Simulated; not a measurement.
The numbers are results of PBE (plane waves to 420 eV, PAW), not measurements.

Host crystal: monoclinic ZrO2, with a band gap (PBE, scalar-relativistic without spin-orbit coupling).

Planar average of the electrostatic potential across the slab, in eV from the highest filled level, for W on the 1x1 (100) surface of monoclinic ZrO2 (cut with top plane 2 O), one in a 1x1 cell, started at the site 'over Zr at depth 1.1 Å':

| z (Å) | V (eV) |
|---|---|
| 5.51 | 4.94 |
| 5.80 | 4.94 |
| 6.09 | 4.94 |
| 6.38 | 4.94 |
| 6.67 | 4.94 |
| 6.96 | 4.94 |
| 7.25 | 4.94 |
| 7.54 | 4.93 |
| 7.83 | 4.92 |
| 8.12 | 4.89 |
| 8.41 | 4.81 |
| 8.70 | 4.60 |
| 8.99 | 4.03 |
| 9.28 | 1.81 |
| 9.57 | -1.44 |
| 9.86 | -3.96 |
| 10.15 | -5.87 |
| 10.44 | -8.17 |
| 10.73 | -10.74 |
| 11.02 | -11.48 |
| 11.31 | -10.72 |
| 11.60 | -8.35 |
| 11.89 | -7.58 |
| 12.18 | -7.73 |
| 12.47 | -9.55 |
| 12.76 | -11.49 |
| 13.05 | -11.49 |
| 13.34 | -9.89 |
| 13.63 | -7.20 |
| 13.92 | -4.98 |
| 14.21 | -3.79 |
| 14.50 | -3.82 |
| 14.79 | -3.81 |
| 15.08 | -5.04 |
| 15.37 | -7.26 |
| 15.66 | -9.95 |
| 15.95 | -11.41 |
| 16.24 | -10.64 |
| 16.53 | -8.87 |
| 16.82 | -8.39 |
| 17.11 | -8.85 |
| 17.40 | -9.16 |
| 17.69 | -10.12 |
| 17.98 | -10.72 |
| 18.27 | -10.39 |
| 18.56 | -7.61 |
| 18.85 | -4.21 |
| 19.14 | -3.34 |
| 19.43 | -5.21 |
| 19.72 | -6.37 |
| 20.01 | -5.23 |
| 20.30 | -2.67 |
| 20.59 | 0.07 |
| 20.88 | 2.20 |
| 21.17 | 3.37 |
| 21.46 | 3.91 |
| 21.75 | 4.18 |
| 22.04 | 4.31 |
| 22.33 | 4.38 |
| 22.62 | 4.41 |
| 22.91 | 4.43 |
| 23.20 | 4.44 |
| 23.49 | 4.44 |
| 23.78 | 4.44 |
| 24.07 | 4.44 |
| 24.36 | 4.44 |

Set-up: 25 atoms, 9.4 Å thick at the start under the adsorbate (thin: gaps and levels are the slab's own); mesh 4x4x1; 0.01 eV smearing; dipole correction on; 12 atoms held, the rest relaxed; no symmetry held; spin-polarised, no spin-orbit, no U, no dispersion correction. The starting moment vanished. At the end it is bonded to 2 O + 3 Zr. In PBE it is, or lies within 0.03 eV of, the lowest of the starts that converged.

Q: The surface cell has an area of 28.19 Å². What dipole along the normal does the step between the two vacuum levels imply?

A: the top vacuum level lies 0.50 eV below the bottom one; p = −ε₀ A ΔV (ε₀ = 0.005526 e/(V·Å)) gives 0.08 e·Å a cell.
